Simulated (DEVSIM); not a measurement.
System: Mo/ZrO2/SiO2/n-Si capacitor, at 400 K.

```
layer (left to right)  material  thickness (nm)  Nd (cm⁻³)
---------------------  --------  --------------  ---------
1                          ZrO2            17.0          -
2                          SiO2           0.620          -
3                            Si             680     7.2e17
```

Metal gate on the left, work function 4.6 eV. Fixed charge at the semiconductor interface 0 cm⁻² (in units of +e); no interface traps.

Constants are typed, rounded textbook-type inputs, not results; the design itself was drawn at random and stands for no fabricated device. Values at 300 K; Nc and Nv go as T^1.5, mobilities as T to minus their exponent, the gap by Varshni's rule with the affinity fixed.

```
parameter         ZrO2  SiO2        Si
----------------  ----  ----  --------
gap (eV)           5.7     9     1.124
affinity (eV)      2.6   0.9      4.05
permittivity        25   3.9      11.7
Nc (cm⁻³)            -     -   2.86e19
Nv (cm⁻³)            -     -    3.1e19
Varshni α (eV/K)     -     -  0.000473
Varshni β (K)        -     -       636
```

Simulated with DEVSIM: 1D Poisson equation in equilibrium, Boltzmann statistics, complete ionisation; no quantum confinement or tunnelling. Metal contacts follow the ideal Schottky-Mott rule: no Fermi-level pinning, no interface dipoles.

The interface trap density was swept, all else fixed.

```csv
interface trap density (cm^-2 eV^-1),threshold voltage (band bending 2φF) (V),minimum of the low-frequency capacitance (μF/cm²),flat-band voltage (V)
0,-0.82,0.243,0.41
1e10,-0.82,0.244,0.41
1e11,-0.82,0.253,0.41
3e11,-0.84,0.270,0.43
1e12,-0.88,0.326,0.47
2e12,-0.94,0.396,0.53
```

From the first row to the last the threshold voltage (band bending 2φF) goes from -0.82 to -0.94. From the first row to the last the minimum of the low-frequency capacitance goes from 0.243 to 0.396.
